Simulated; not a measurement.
Consider the formation energy of LiP4 (P2/m) from the elements. Reaction: 4 P (black phosphorus) + Li (bcc) → LiP4 (P2/m). The sign is products less reactants. The value is per atom of the solid.

LiP4 (P2/m), 5 atoms in the cell; this is a structure built by hand that this text hasn't matched to a measured one, k-point mesh 10×8×6 on the run's own vectors.
```
LiP4
1.0
    3.16281    -0.03720    -0.45228
   -0.05128     4.53872    -0.71591
   -2.36575    -0.88189     6.13829
P Li
4 1
Direct
  0.96079   0.96202   0.69093
  0.57943   0.97801   0.30910
  0.07694   0.31776   0.30658
  0.46322   0.62221   0.69341
  0.26962   0.47000   0.99998
```

P (black phosphorus, Cmce), 4 atoms in the cell, k-point mesh 10×8×10 on the run's own vectors. Conventional cell: a = 3.323 Å, b = 10.194 Å, c = 4.161 Å, α = 90.00°, β = 90.00°, γ = 90.00°.

Li (bcc, Im-3m), 1 atom in the cell, k-point mesh 24×24×24 on the run's own vectors. Conventional cell: a = 3.322 Å, b = 3.322 Å, c = 3.322 Å, α = 90.00°, β = 90.00°, γ = 90.00°.

All numbers come from an electronic-structure code, plane waves with PAW, the program's default PAW set, cutoff 420 eV, 500 eV for r2SCAN. The structures are at rest with PBE+D3(BJ); other levels are single points on them. Neutral cells; Fermi-Dirac smearing of at most 0.10 eV in the solids, energies taken to zero width. The lattices are those relaxed with PBE+D3(BJ), so at other levels the solids can be strained, which adds to the spread. A dispersion term (D3(BJ), or D4 for r2SCAN) was computed beside these levels and is taken off wherever the name lacks it. No zero-point or thermal terms. Cells are local rest points, mostly with their start's symmetry.

**Question.** Estimate the value that r2SCAN+D4 returns for this input.

**Answer.** -0.22 eV/atom, for 4 P (black phosphorus) + Li (bcc) → LiP4 (P2/m).

**Question.** What do the other levels give, and how wide is the spread?

**Answer.** 
```json
[
 {"Method": "PBE", "value (eV/atom)": "-0.21", "less r2SCAN+D4": "0.01"},
 {"Method": "PBE+D3(BJ)", "value (eV/atom)": "-0.23", "less r2SCAN+D4": "-0.01"}
]
```

The levels shown span 0.02 eV/atom, from PBE+D3(BJ) (-0.23) to PBE (-0.21).
